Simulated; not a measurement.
```yaml
crystal:
  lattice:
    - [3.58449, 0.00000, 0.00000]
    - [-1.79224, 3.10426, 0.00000]
    - [0.00000, 0.00000, 23.32154]
  atoms:
    - { symbol: Y, position: [0.00000, 0.00000, 0.99911] }
    - { symbol: Y, position: [0.33333, 0.66667, 0.12370] }
    - { symbol: Y, position: [0.66667, 0.33333, 0.24929] }
    - { symbol: Y, position: [0.00000, 0.00000, 0.37477] }
    - { symbol: Y, position: [0.33333, 0.66667, 0.50023] }
    - { symbol: Y, position: [0.66667, 0.33333, 0.62571] }
    - { symbol: Y, position: [0.00000, 0.00000, 0.75130] }
    - { symbol: Y, position: [0.33333, 0.66667, 0.87589] }
```

Computed with PBE (plane waves to 420 eV, PAW). Scalar-relativistic, without spin–orbit coupling. Its k-point mesh 27×27×6, Fermi–Dirac width 0.1 eV.

Q: This stack holds a planar fault. Which, and at what energy?

A: 1 × intrinsic fault in 3C of Y (in a parent form that need not be the stable one), layers hcccccch; about -85 mJ/m² each.
